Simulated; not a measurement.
```yaml
crystal:
  lattice:
    - [0.00000, 5.90128, 5.90128]
    - [5.91786, -0.01659, 5.91786]
    - [5.90128, 5.90128, 0.00000]
  atoms:
    - { symbol: Zn, position: [0.00009, 0.00086, 0.00009] }
    - { symbol: Zn, position: [0.00009, 0.00086, 0.49896] }
    - { symbol: Zn, position: [0.99994, 0.50019, 0.99994] }
    - { symbol: Cd, position: [0.00338, 0.49624, 0.50019] }
    - { symbol: Zn, position: [0.49896, 0.00086, 0.00009] }
    - { symbol: Zn, position: [0.49971, 0.00086, 0.49971] }
    - { symbol: Cd, position: [0.50019, 0.49624, 0.00338] }
    - { symbol: Cd, position: [0.50019, 0.49624, 0.50019] }
    - { symbol: Se, position: [0.12443, 0.12670, 0.12443] }
    - { symbol: Se, position: [0.13069, 0.10867, 0.63032] }
    - { symbol: Se, position: [0.11336, 0.63726, 0.11336] }
    - { symbol: Se, position: [0.11336, 0.63726, 0.63601] }
    - { symbol: Se, position: [0.63032, 0.10867, 0.13069] }
    - { symbol: Se, position: [0.63032, 0.10867, 0.63032] }
    - { symbol: Se, position: [0.63601, 0.63726, 0.11336] }
    - { symbol: Se, position: [0.61895, 0.64315, 0.61895] }
```

The mixing enthalpy is taken against the end members in the zinc blende type (which need not be the stable form of CdSe), relaxed in the same cell and mesh.

All values below come from PBE (plane waves to 420 eV, PAW). Spin–orbit coupling is left out; PBE gaps are too small against experiment. Its k-point mesh 4×4×4, Fermi–Dirac width 0.01 eV.

Q: Give the composition and order of this alloy cell, and its volume, bond lengths, mixing enthalpy and gap.

A: A 16-atom cell of (Zn,Cd)Se started in the zinc blende structure, site fractions Zn 0.625, Cd 0.375, short-range order -0.07 in the first shell of the mixed sites (0 is random, a negative value favours unlike neighbours), space group R3m at the end, an ordered arrangement that its symmetry holds.
volume per atom: 25.80 Å³
Se–Zn bonds: 2.514 Å on average, from 2.448 to 2.556 (20)
Cd–Se bonds: 2.640 Å on average, from 2.625 to 2.652 (12)
mixing enthalpy per site of the mixed sublattice: 44 meV
departure of the mean lattice parameter from Vegard's line: under 0.15 %, inside the noise of the relaxations
PBE gap over the mesh and listed points off it: 0.73 eV
gap bowing from this cell (PBE): 0.7 eV
